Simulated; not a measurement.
## KI: energy against strain

KI (rock salt, Fm-3m, 46.315 Å³/atom at rest) under an equal strain ε in the (001) plane with the normal axis free, as in a coherent film. PBE in a plane-wave DFT program (PAW, default set), 420 eV, 8×8×8 Γ-centred mesh, Fermi-Dirac smearing 0.05 eV; ions are relaxed within the symmetry of each cell.

Here s stands for strain and y for E less E0.

```
strain (%)  E less E0 (meV/atom)
----------  --------------------
-3.00                          ?
-1.50                       1.85
-1.00                       0.80
-0.50                       0.20
0.00                        0.00
0.50                        0.19
1.00                        0.74
1.50                        1.62
```

Fit y of the 7 rows that show it with a parabola. Least squares gives y = 0.001 - 0.0586·s + 0.7705·s². Residuals (row less fit): 0.027, -0.030, -0.023, -0.001, 0.026, 0.027, -0.027; standard error 0.033 (degrees of freedom: 4). Twice the quadratic coefficient over the volume, 2 × 0.7705 meV × 10⁴ × 0.1602 / 46.315 Å³, is twice the biaxial elastic modulus of this plane = 53 ± 1.0 GPa.

Q: Estimate the missing y (s = -3.00); what did the run itself give?

A: y = 0.001 - 0.0586 × (-3.0) + 0.7705 × (-3.0)² = 7.111 meV/atom. The calculation gives 7.97 meV/atom, 0.859 meV/atom above the prediction (10.8 % of the range of y in the table). The row lies outside the fitted rows, so this is an extrapolation. From the scatter of the fitted rows alone, a prediction at this place has a standard error of 0.125 meV/atom, so the miss is 6.9 times that.

One order more, fitted to all 13 runs of the series, follows each within 0.01, so the miss is the next term of a smooth law. Rows are the converged runs of the series near zero and its far end; series whose fitted rows scatter by over a few per cent of the range, as at a crossing or softening among them, aren't shown in this form. Most that stay on the fit to the last digits aren't either.
